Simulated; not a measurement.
LaBr3 (P6₃/m, No. 176), treated with PBE-D3(BJ) (plane waves, PAW).

Settings: plane-wave cutoff 520 eV, scalar-relativistic PAW data made under PBE.

Computed at the level's own relaxed cell.

Q: What does this level give for the volume per atom, lattice parameter a and lattice parameter c?

A: 
- volume per atom = 30.62 Å³/atom
- lattice parameter a = 7.936 Å
- lattice parameter c = 4.492 Å

Note: the bulk modulus comes from volumes at which shape and atoms were relaxed.

Spin–orbit coupling is not included.

The computed numbers hold no vibrational or temperature effects.
